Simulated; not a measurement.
Take C in the diamond structure (space group Fd-3m, No. 227; a = 3.554 Å) as the base. Axes: x, y, z lie along the cube axes.

Computed with PBEsol (PAW; 420 eV plane waves; spin-orbit coupling left out).

One thing is altered: every lattice vector is shortened by 2.50 %; the atoms relax in the strained cell.

Problem. Predict the stress tensor and what it implies for the stiffness.

Solution. Stress of the strained cell less that of the base (GPa, compression positive):
```
  39.25    0.00    0.00
   0.00   39.25    0.00
   0.00    0.00   39.25
```

Then B = −ΔP/(ΔV/V₀) with ΔV/V₀ = -0.0731 gives secant stiffness values (nonlinear terms included at this strain): B ≈ 537 GPa.

As a check, the harmonic strain energy −½ V₀ Δσ:ε is 52 meV/atom; the computed energy rise is 47 meV/atom.

No phonon test of stability was made.
